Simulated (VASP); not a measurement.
## Ta: transverse stress against strain

Ta (bcc, Im-3m, 18.288 Å³/atom at rest, cube axes along x, y and z) under a strain ε along a cube axis (axis z), the other axes held. PBE in VASP (plane waves, PAW), 480 eV, 18×18×18 Γ-centred mesh, Methfessel-Paxton smearing 0.10 eV; ions aren't relaxed, as the one atom of the primitive cell feels no force by symmetry. Stress is positive for a compressed cell.

Here s stands for strain and y for stress xx.

```
strain (%)  stress xx (GPa)
----------  ---------------
-3.00                     ?
-1.50                  2.44
-1.00                  1.58
-0.50                  0.76
0.00                  -0.03
0.50                  -0.81
1.00                  -1.60
1.50                  -2.38
```

Task: Using a straight line, estimate the missing y at s = -3.00 from the other rows, showing the fit.

Result: Means: s 0, y -0.006. About the means, the sum of products is -11.195 and the sum of squares of s is 7.0000; the slope is their ratio. Least squares gives y = -0.006 - 1.5993·s. Residuals (row less fit): 0.047, -0.013, -0.034, -0.024, -0.004, 0.005, 0.025; standard error 0.031 (degrees of freedom: 5). The slope gives the elastic constant C12 = 160 ± 1.2 GPa. At the withheld row, y = -0.006 - 1.5993 × (-3.0) = 4.792 GPa. The calculation gives 5.27 GPa, 0.478 GPa above the prediction (6.2 % of the range of y with this row included). The row lies outside the fitted rows, so this is an extrapolation. From the scatter of the fitted rows alone, a prediction at this place has a standard error of 0.048 GPa, so the miss is 10.0 times that.

One order more, fitted to all 13 runs of the series, follows each within 0.05, so the miss is the next term of a smooth law. In a metal these values are sensitive to mesh and smearing; energies are taken to zero smearing, stresses follow the free energy. Rows are the converged runs of the series near zero and its far end; series whose fitted rows scatter by over a few per cent of the range, as at a crossing or softening among them, aren't shown in this form. Most that stay on the fit to the last digits aren't either.
